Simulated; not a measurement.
Base system: SiC in the zinc blende structure (space group F-43m, No. 216).

```yaml
crystal:
  lattice:
    - [0.00000, 2.18986, 2.18986]
    - [2.18986, 0.00000, 2.18986]
    - [2.18986, 2.18986, 0.00000]
  atoms:
    - { symbol: C, position: [0.75000, 0.75000, 0.75000] }
    - { symbol: Si, position: [0.00000, 0.00000, 0.00000] }
```

Cartesian axes are those of the cell as printed.

Level of theory: PBE (PAW, no SOC), earlier PAW set.

For the base:

The band gap is 1.37 eV and the electron mass comes out as 0.68 mₑ along k, 0.23 mₑ across (at X).

Now apply this change: compressive biaxial strain of 1.21 % in the plane normal to [001], as in epitaxy on a mismatched substrate; the out-of-plane cell vector and the atoms relax.

Question: How does this affect the band gap, electron mass and ratio −ε⊥/ε∥?

Answer: The band gap drops by 0.12 eV, from 1.37 eV to 1.25 eV; the electron mass becomes 0.66 mₑ along k, 0.23 mₑ across (at X) (base: 0.68 mₑ along k, 0.23 mₑ across (at X)); the ratio −ε⊥/ε∥ amounts to 0.66.

Effective masses come from finite differences of ±0.01 Å⁻¹. Along k means along the line from Γ to the band edge. Stability against distortions was not tested.
